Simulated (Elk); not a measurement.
# Worked example: self-consistent single point of AlAg₂ (Cmcm, 6 atoms in the cell) in Elk

Method: Elk with PBEsol, all-electron FP-LAPW, Elk's shipped species files, APW+lo basis with extra local orbitals.

The input file:

```
tasks
  0

xctype
  22

tforce
  .true.

rgkmax
  8.0

gmaxvr
  18.0

lmaxapw
  10

lmaxo
  8

nxlo
  2

lorbcnd
  .true.

lradstp
  2

nrmtscf
  2.0

rmtscf
  0.96

lmaxi
  4

swidth
  0.00367493

maxscl
  100

scale
  9.516839856

avec
    0.8698309302   -0.4933499294    0.0000000000
    0.8698309302    0.4933499294    0.0000000000
    0.0000000000    0.0000000000    0.9156801468

atoms
  2
  'Al.in'
  2
  0.8224700000  0.1775300000  0.7500000000    0.0 0.0 0.0
  0.1775300000  0.8224700000  0.2500000000    0.0 0.0 0.0
  'Ag.in'
  4
  0.4756600000  0.8463400000  0.7500000000    0.0 0.0 0.0
  0.5243400000  0.1536600000  0.2500000000    0.0 0.0 0.0
  0.8463400000  0.4756600000  0.2500000000    0.0 0.0 0.0
  0.1536600000  0.5243400000  0.7500000000    0.0 0.0 0.0

ngridk
  6 6 5
```

Output (repeated stretches shortened):

```
│ Elk code version 10.2.4 │

All units are atomic (Hartree, Bohr, etc.)

│ Ground-state run starting from atomic densities │

Lattice vectors :
   8.278041665      -4.695132271       0.000000000
   8.278041665       4.695132271       0.000000000
   0.000000000       0.000000000       8.714381316

Unit cell volume      :    677.3950126
Brillouin zone volume :   0.3661825210

Muffin-tin inner radius fraction :   0.1000000000E-01

Nuclei treated as point charges

Species :    1 (Al)
 parameters loaded from : Al.in
 name : aluminium
 nuclear charge    :   -13.00000000
 electronic charge :    13.00000000
 atomic mass :    49184.33492
 muffin-tin radius :    2.112000000
 number of radial points in muffin-tin :    799
 atomic positions (lattice), magnetic fields (Cartesian) :
   1 :   0.32247000  0.17753000  0.25000000    0.00000000  0.00000000  0.00000000
   2 :  -0.32247000 -0.17753000 -0.25000000    0.00000000  0.00000000  0.00000000

Species :    2 (Ag)
 parameters loaded from : Ag.in
 name : silver
 nuclear charge    :   -47.00000000
 electronic charge :    47.00000000
 atomic mass :    196631.6997
 muffin-tin radius :    2.496000000
 number of radial points in muffin-tin :   1199
 atomic positions (lattice), magnetic fields (Cartesian) :
   1 :  -0.02434000 -0.15366000  0.25000000    0.00000000  0.00000000  0.00000000
   2 :   0.02434000  0.15366000 -0.25000000    0.00000000  0.00000000  0.00000000
   3 :   0.34634000  0.47566000 -0.25000000    0.00000000  0.00000000  0.00000000
   4 :  -0.34634000 -0.47566000  0.25000000    0.00000000  0.00000000  0.00000000

Total number of atoms per unit cell :    6

Spin treatment :
 spin-unpolarised

Number of Bravais lattice symmetries :    8
Number of crystal symmetries         :    8
Crystal has inversion symmetry
Real symmetric eigensolver will be used

k-point grid :      6     6     5
k-point offset :    0.000000000       0.000000000       0.000000000
   [... lines left out ...]
Maximum |G| for potential and density :    18.00000000
 potential will be trimmed for |G| > 2 gkmax
Constant for pseudocharge density :   11
Radial integration step length :    2

G-vector grid sizes :     56    56    50
Number of G-vectors :    66637

Maximum angular momentum used for
 APW functions                      :   10
 outer part of muffin-tin           :    8
 inner part of muffin-tin           :    4

Total nuclear charge    :   -214.0000000
Total core charge       :    120.0000000
Total valence charge    :    94.00000000
Total excess charge     :    0.000000000
Total electronic charge :    214.0000000

Effective Wigner radius, rₛ :   0.9108493178

Number of empty states         :   24
Total number of valence states :   71
Total number of core states    :  120

Conduction state local-orbitals added automatically
Total number of local-orbitals :  660

Exchange-correlation functional :     22     0     0
 PBEsol, Phys. Rev. Lett. 100, 136406 (2008)
 gradient requirement :    1
 generalised gradient approximation (GGA)

Smearing type :    3
 Fermi-Dirac
Smearing width :   0.3674930000E-02
Effective electronic temperature (K) :    1160.451112

Mixing type :    3
 Broyden mixing, J. Phys. A: Math. Gen. 17, L317 (1984)

Kohn-Sham potential initialised from atomic data
│ Self-consistent loop started │
│ Loop number : 1 │
 total energy                :     -21708.2921350
│ Loop number : 2 │
 total energy                :     -21710.2577395
RMS change in Kohn-Sham potential (target) :   0.3159596662     (  0.1000000000E-05)
Absolute change in total energy (target)   :    1.965604523     (  0.1000000000E-03)
│ Loop number : 3 │
 total energy                :     -21710.5494616
RMS change in Kohn-Sham potential (target) :   0.3107515790     (  0.1000000000E-05)
Absolute change in total energy (target)   :   0.7831232535     (  0.1000000000E-03)
│ Loop number : 4 │
 total energy                :     -21727.5014661
RMS change in Kohn-Sham potential (target) :   0.1451260528     (  0.1000000000E-05)
Absolute change in total energy (target)   :    17.14778532     (  0.1000000000E-03)
│ Loop number : 5 │
 total energy                :     -21737.3117279
RMS change in Kohn-Sham potential (target) :   0.5014123391E-01 (  0.1000000000E-05)
Absolute change in total energy (target)   :    14.09720806     (  0.1000000000E-03)
   [... lines left out ...]
Absolute change in total energy (target)   :   0.2529491706     (  0.1000000000E-03)
│ Loop number : 10 │
 total energy                :     -21743.9586667
RMS change in Kohn-Sham potential (target) :   0.7739020050E-05 (  0.1000000000E-05)
Absolute change in total energy (target)   :   0.6844724479E-01 (  0.1000000000E-03)
│ Loop number : 11 │
 total energy                :     -21743.9607468
RMS change in Kohn-Sham potential (target) :   0.5825347944E-05 (  0.1000000000E-05)
Absolute change in total energy (target)   :   0.1919191443E-01 (  0.1000000000E-03)
│ Loop number : 12 │
 total energy                :     -21743.9604596
RMS change in Kohn-Sham potential (target) :   0.4157865552E-05 (  0.1000000000E-05)
Absolute change in total energy (target)   :   0.4510798375E-02 (  0.1000000000E-03)
│ Loop number : 13 │
 total energy                :     -21743.9593464
RMS change in Kohn-Sham potential (target) :   0.2532504111E-06 (  0.1000000000E-05)
Absolute change in total energy (target)   :   0.1450760465E-04 (  0.1000000000E-03)
Convergence targets achieved

│ Loop number : 14 │

Energies :
 Fermi                       :     0.298513264101
 sum of eigenvalues          :     -12981.4047828
 electron kinetic            :      22725.8949141
 core electron kinetic       :      21814.0934815
 Coulomb                     :     -43845.8092038
 Coulomb potential           :     -34887.5035095
 nuclear-nuclear             :     -2054.78059117
 electron-nuclear            :     -48694.5537158
 Hartree                     :      6903.52510315
 Madelung                    :     -26402.0574491
 xc potential                :     -819.796187448
 exchange                    :     -611.487916543
 correlation                 :     -12.5557229751
 electron entropic           :    -0.129795791075E-02
 total energy                :     -21743.9592272

Density of states at Fermi energy :    24.85990347
 (states/Hartree/unit cell)

Estimated indirect band gap :   0.1601917302E-02
 from k-point     25 to k-point     22
Estimated direct band gap   :   0.1573490429E-01
 at k-point     31

Charges :
 core                        :    120.0000000
 valence                     :    94.00000000
 interstitial                :    8.914768000
 muffin-tins (core leakage)
  species :    1 (Al)
   atom    1                 :    10.97761629     (  0.7456885501E-03)
   atom    2                 :    10.97761629     (  0.7456885501E-03)
  species :    2 (Ag)
   atom    1                 :    45.78249985     (  0.3698083617E-08)
   atom    2                 :    45.78249985     (  0.3698083617E-08)
   atom    3                 :    45.78249985     (  0.3698083617E-08)
   atom    4                 :    45.78249985     (  0.3698083617E-08)
 total in muffin-tins        :    205.0852320
 total calculated charge     :    213.9983086
 total charge                :    214.0000000
 error                       :   0.1691394696E-02

│ Self-consistent loop stopped │

Forces :
 species :    1 (Al)
  atom :    1
   Hellmann-Feynman          :    -0.00000000    0.01413021   -0.00000000
   IBS                       :     0.00000000   -0.01093015    0.00000000
   [... lines left out ...]
  atom :    2
   Hellmann-Feynman          :     0.00000000   -0.01413021    0.00000000
   IBS                       :    -0.00000000    0.01093015   -0.00000000
   total force               :     0.00000000   -0.00320006    0.00000000
   total magnitude           :     0.00320006
 species :    2 (Ag)
  atom :    1
   Hellmann-Feynman          :    -0.02869034    0.02663598   -0.00000000
   IBS                       :     0.02920355   -0.02701820    0.00000000
   total force               :     0.00051321   -0.00038222    0.00000000
   total magnitude           :     0.00063991
  atom :    2
   Hellmann-Feynman          :     0.02869034   -0.02663598    0.00000000
   IBS                       :    -0.02920355    0.02701820   -0.00000000
   total force               :    -0.00051321    0.00038222    0.00000000
   total magnitude           :     0.00063991
  atom :    3
   Hellmann-Feynman          :    -0.02869034   -0.02663598    0.00000000
   IBS                       :     0.02920355    0.02701820    0.00000000
   total force               :     0.00051321    0.00038222    0.00000000
   total magnitude           :     0.00063991
  atom :    4
   Hellmann-Feynman          :     0.02869034    0.02663598    0.00000000
   IBS                       :    -0.02920355   -0.02701820    0.00000000
   total force               :    -0.00051321   -0.00038222    0.00000000
   total magnitude           :     0.00063991
```

The run converged in 14 iterations. The count includes the last loop, which Elk runs after its targets are met.

The starting cell comes from a database of computed structures (which also holds hypothetical and non-ambient phases and stackings), without a prior relaxation at this level. Its lattice was rescaled by a random factor within 2.5 % of one. Values depend on the basis (sphere radii, cutoffs, local orbitals), which need not be converged. The log's line on a gap gives a spacing of levels on this mesh, which the program prints for metals too.

Cost on one core of a shared machine: roughly 9 min.
